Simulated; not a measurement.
## TiC, response to strain

Start from TiC in the rock salt structure (space group Fm-3m, No. 225; a = 4.333 Å; relaxed with 0.1 eV smearing). Axes: x, y, z lie along the cube axes.

Strains are applied to the cell and any free atomic positions relax; under biaxial strain the out-of-plane vector relaxes too.

The values are results of PBE (plane waves to 420 eV, PAW, scalar-relativistic without spin-orbit coupling), not measurements.

Candidates:
(a) biaxial strain +0.21 %, plane normal [001]
(b) biaxial strain −2.80 %, plane normal [110]
(c) uniaxial strain ε_zz = −1.73 %
(d) isotropic strain +5.04 %

Notes on the quantities. energy relative to the base: free energy F.

Task: Order them by energy relative to the base, highest first.

Result: (d) isotropic strain +5.04 % (+156 meV/atom), (b) biaxial strain −2.80 %, plane normal [110] (+29 meV/atom), (c) uniaxial strain ε_zz = −1.73 % (+5.2 meV/atom), (a) biaxial strain +0.21 %, plane normal [001] (+0.2 meV/atom)

Stability against distortions was not tested. The final runs are not spin-polarised.

The program is a quantum-chemistry and plane-wave code.
